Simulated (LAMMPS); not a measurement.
Consider Si (diamond structure), 1728 atoms, at 1770 K and 0 GPa, heated as the crystal in molecular dynamics.

Model: classical MD, pair style tersoff/mod/c, file Si.tersoff.modc; code LAMMPS.

```
frequency (THz)  spectral density (1/THz)
---------------  ------------------------
0.1545                             0.0001
0.7725                             0.0037
1.390                              0.0136
2.008                              0.0278
2.627                              0.0444
3.244                              0.1011
3.863                              0.1157
4.480                              0.1153
5.098                              0.0831
5.717                              0.0392
6.335                              0.0234
6.954                              0.0210
7.572                              0.0219
8.189                              0.0280
8.808                              0.0410
9.425                              0.0466
10.04                              0.0450
10.66                              0.0294
11.28                              0.0308
11.90                              0.0397
12.52                              0.0556
13.13                              0.0576
13.75                              0.0558
14.37                              0.0837
14.99                              0.1632
15.61                              0.1498
16.22                              0.0774
16.84                              0.0357
17.46                              0.0185
18.08                              0.0105
18.70                              0.0067
19.31                              0.0047
19.93                              0.0034
20.55                              0.0026
21.17                              0.0019
21.79                              0.0016
22.40                              0.0014
23.02                              0.0013
23.64                              0.0012
24.26                              0.0012
24.88                              0.0011
25.49                              0.0010
26.11                              0.0009
26.73                              0.0009
27.35                              0.0008
27.97                              0.0008
28.59                              0.0008
29.20                              0.0007
29.82                              0.0007
30.44                              0.0007
```

Main features:
- state found: crystal; no diffusion seen in 30 ps
- mean frequency of the velocity spectrum: 10.3 THz

Caution: real silicon is liquid at this temperature. A perfect periodic crystal without surfaces can stay superheated over so short a run, so this doesn't show that the crystal is the stable phase.
